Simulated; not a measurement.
The reference is a 16-atom supercell of ZrN in the rock salt structure (space group Fm-3m, No. 225; a = 4.553 Å) at its relaxed geometry.

Level of theory: PBEsol/PAW, without spin-orbit coupling, earlier PAW set.

For the base:

- Mean distance from the defect site to its nearest host atoms = 2.28 Å
- Pressure = 0.0 GPa

Perturbation: a neutral Hf on a Zr site (arrangement B), atoms relaxed at fixed cell, starting from a slightly rattled geometry.

Tabulated Pauling electronegativity and covalent radius: Zr 1.33, 1.75 Å; Hf 1.30, 1.75 Å.

Problem. Estimate the effect on the mean distance from the defect site to its nearest host atoms.

Solution. The mean distance from the defect site to its nearest host atoms decreases by 0.03 Å to 2.25 Å.

Problem. What does the calculation give for the largest displacement of a host atom from its site in the perfect cell after the change?

Solution. The largest displacement of a host atom from its site in the perfect cell amounts to 0.03 Å.

Problem. How does this affect the pressure?

Solution. The pressure goes from zero to -1.0 GPa.

In so small a cell the defect repeats every few ångströms: this is an ordered compound, not a dilute defect. The final runs are not spin-polarised. An odd electron count without spin: ZrN. The defect cell is not spin-polarised.
